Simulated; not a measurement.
System: interstitial N in beta Si3N4 (charge state -1). Computed with PBE, PAW (plane waves to 420 eV).

Cell of 84 host sites held at the relaxed PBE lattice; the Γ point alone; Fermi-Dirac width 0.01 eV, spin-restricted; finite-size errors left in. Static, classical nuclei. The charge state is imposed; whether it is stable for some Fermi level was not computed. Sites that were not tried may lie lower.

Barriers: single points on a 2×2×2 k-point mesh shifted by half a step along c at the bands' geometries.

The step: a direct jump of one N atom; the atom moves 0.99 Å along (-0.14, -0.04, -0.09) of the unit cell; the moving atom starts with neighbours N at 1.59; Si at 1.75, Si at 1.86, Si at 2.00 Å and ends with N at 1.59; Si at 1.75, Si at 1.86, Si at 2.00 Å.

Problem. Give the migration barrier of this step at the level PBE, PAW.

Solution. 0.34 eV, the same both ways. At the saddle the moving atom has neighbours 2 N at 1.92; 2 Si at 1.80 Å. The saddle point's order was not checked, and it lies on a symmetry element of the cell, where a band can be held.
